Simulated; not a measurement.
A 47-atom cell of Ru vacancy + Ag on the Ru site in hcp Ru, charge 0, off equilibrium (a step of a relaxation). All values below come from PBE, PAW (plane waves to 420 eV). 4×4×4 shifted k-points, no spin polarisation. The relaxation began from host sites. No random moves were made, so the site's symmetry is held.

```
47
Lattice="8.164 0.000 0.000 0.000 9.427 0.000 0.000 0.000 8.586" Properties=species:S:1:pos:R:3 pbc="T T T"
Ag     0.000     3.143     3.220
Ru     1.361     0.786     3.220
Ru     1.361     3.928     1.073
Ru     0.000     1.571     5.366
Ru     0.000     3.143     7.513
Ru     1.361     0.786     7.513
Ru     1.361     3.928     5.366
Ru     0.000     6.284     1.073
Ru     0.000     7.856     3.220
Ru     1.361     5.500     3.220
Ru     1.361     8.641     1.073
Ru     0.000     6.284     5.366
Ru     0.000     7.856     7.513
Ru     1.361     5.500     7.513
Ru     1.361     8.641     5.366
Ru     2.721     1.571     1.073
Ru     2.721     3.143     3.220
Ru     4.082     0.786     3.220
Ru     4.082     3.928     1.073
Ru     2.721     1.571     5.366
Ru     2.721     3.143     7.513
Ru     4.082     0.786     7.513
Ru     4.082     3.928     5.366
Ru     2.721     6.284     1.073
Ru     2.721     7.856     3.220
Ru     4.082     5.500     3.220
Ru     4.082     8.641     1.073
Ru     2.721     6.284     5.366
Ru     2.721     7.856     7.513
Ru     4.082     5.500     7.513
Ru     4.082     8.641     5.366
Ru     5.443     1.571     1.073
Ru     5.443     3.143     3.220
Ru     6.803     0.786     3.220
Ru     6.803     3.928     1.073
Ru     5.443     1.571     5.366
Ru     5.443     3.143     7.513
Ru     6.803     0.786     7.513
Ru     6.803     3.928     5.366
Ru     5.443     6.284     1.073
Ru     5.443     7.856     3.220
Ru     6.803     5.500     3.220
Ru     6.803     8.641     1.073
Ru     5.443     6.284     5.366
Ru     5.443     7.856     7.513
Ru     6.803     5.500     7.513
Ru     6.803     8.641     5.366
```

Task: Which atoms (counted from 1) feel the largest forces, and how much energy is released by the end of this relaxation?

Result: 
```tsv
atom	Fx	Fy	Fz	size (eV/Å)
Ag1	0.00	-0.60	-0.84	1.03
Ru7	0.19	0.19	0.95	0.99
Ru39	-0.19	0.19	0.95	0.99
Ru4	0.00	-0.23	0.90	0.93
Ru33	-0.89	-0.08	0.01	0.90
Ru17	0.89	-0.08	0.01	0.90
```
Relaxation lowers the energy by 0.30 eV.
